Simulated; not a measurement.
Take BP in the zinc blende structure (space group F-43m, No. 216; a = 4.536 Å) as the base.

All numbers come from r2SCAN, scalar-relativistic without spin-orbit coupling, earlier PAW set.

Base values:

| Item | Value |
|---|---|
| Band gap | 1.41 eV |
| Hole mass | 0.24, 0.24, 0.32 mₑ (at Γ) |
| Gap character | indirect, Γ → Γ–X (83 % along) |

One thing is altered: Al takes the place of B on all its sites, then cell and atoms are relaxed.

Tabulated Pauling electronegativity and covalent radius: B 2.04, 0.84 Å; Al 1.61, 1.21 Å.

**Question.** Predict the new band gap.

**Answer.** The band gap rises by 0.52 eV, from 1.41 eV to 1.93 eV.

**Question.** How does this affect the hole mass?

**Answer.** The hole mass (degenerate bands, along [100]) becomes 0.22, 0.54, 0.54 mₑ (at Γ) (base: 0.24, 0.24, 0.32 mₑ (at Γ)).

**Question.** What happens to the gap character?

**Answer.** The gap character changes from indirect, Γ → Γ–X (83 % along) to indirect, Γ → X.

Effective masses come from finite differences of ±0.01 Å⁻¹. No phonon test of stability was made.
